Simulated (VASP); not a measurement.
## CdTe: energy against volume

CdTe (zinc blende, F-43m, 34.080 Å³/atom and stress up to 0.24 GPa in the relaxed cell, cube axes along x, y and z) under an equal strain ε along all three axes. PBEsol in VASP (plane waves, PAW), 480 eV, 8×8×8 Γ-centred mesh, Gaussian smearing 0.05 eV; ions are relaxed, or left where forces stay under 0.02 eV/Å, within the symmetry of each cell.

Here V stands for volume and E for E less E0.

```
volume (Å³/atom)  E less E0 (meV/atom)  pressure (GPa)
----------------  --------------------  --------------
32.076                           20.82            3.22
32.569                           12.14            2.39
33.068                            5.86            1.62
33.571                            1.87            0.91
34.080                            0.00            0.24
34.594                            0.17           -0.37
35.113                            2.24           -0.94
35.637                            6.12           -1.46
36.166                           11.71           -1.95
37.240                               ?               ?
```

The 9 complete rows are fitted with the third-order Birch-Murnaghan form, a cubic in V^(-2/3), E against V. With u = V^(-2/3) - 0.0952, the rows have u = 0.0038558, 0.0028536, 0.0018647, 0.0008927, -0.0000665, -0.0010112, -0.0019416, -0.0028580, -0.0037607. Least squares gives E = 0.063 + 1018.9·u + 1112687·u² + 4922687·u³. Residuals (row less fit): 0.004, -0.006, -0.004, 0.007, 0.000, 0.005, -0.003, -0.005, 0.004; standard error 0.006 (degrees of freedom: 5). Its minimum lies at u = -0.0004593, so V0 = (0.0947407)^(-3/2) = 34.29. There d²E/du² = 2212000 and d³E/du³ = 2.954e7, so B0 = (4/9) × 34.29^(-7/3) × 2212000 × 0.160218 = 41.2 GPa (the last factor turns the table's units into GPa).

### Question
Estimate the missing E (V = 37.240); what did the run itself give?

### Answer
u = -0.0055273, so E = 0.063 + 1018.9 × (-0.0055273) + 1112687 × (-0.0055273)² + 4922687 × (-0.0055273)³ = 27.594 meV/atom. The calculation gives 27.63 meV/atom, 0.036 meV/atom above the prediction (0.1 % of the range of E in the table). The row lies outside the fitted rows, so this is an extrapolation. From the scatter of the fitted rows alone, a prediction at this place has a standard error of 0.024 meV/atom, so the miss is 1.5 times that.

Spin-orbit coupling is left out, which can shift these values for the heavy elements here. Other structures, which can take over under pressure, weren't tried. The same form fitted to the pressure column gives B0' = 4.8. Rows are the converged runs of the series near zero and its far end; series whose fitted rows scatter by over a few per cent of the range, as at a crossing or softening among them, aren't shown in this form.
